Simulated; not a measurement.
N interstitial started as a split pair with C in diamond: one set of geometries, relaxed with PBE, evaluated (PAW, plane waves to 420 eV, 500 eV under r2SCAN) with PBE, r2SCAN.

Cell and caveats: 64-site cell; 2×2×2 shifted k-points; start: split with C along <100>; charged states image-corrected; energies good to tenths of an eV; relaxed from one start, so a lower configuration may exist; flagged in the runs: a doubtful potential alignment.

| quantity | PBE | r2SCAN |
|---|---|---|
| host gap (eV) | 4.13 | 4.34 |
| ε(0/−1) above the VBM (eV) | 3.26 | 3.58 |
| neutral formation energy against N2 molecule in a box (eV) | 10.14 | 10.02 |
| largest moment on one atom at charge 0 (μB) | 0.25 | 0.27 |

PBE narrows the gap by 0.21 eV against r2SCAN, the highest level run, and puts the (0/−1) level 0.32 eV closer to the valence-band maximum.

The program is a quantum-chemistry and plane-wave code.
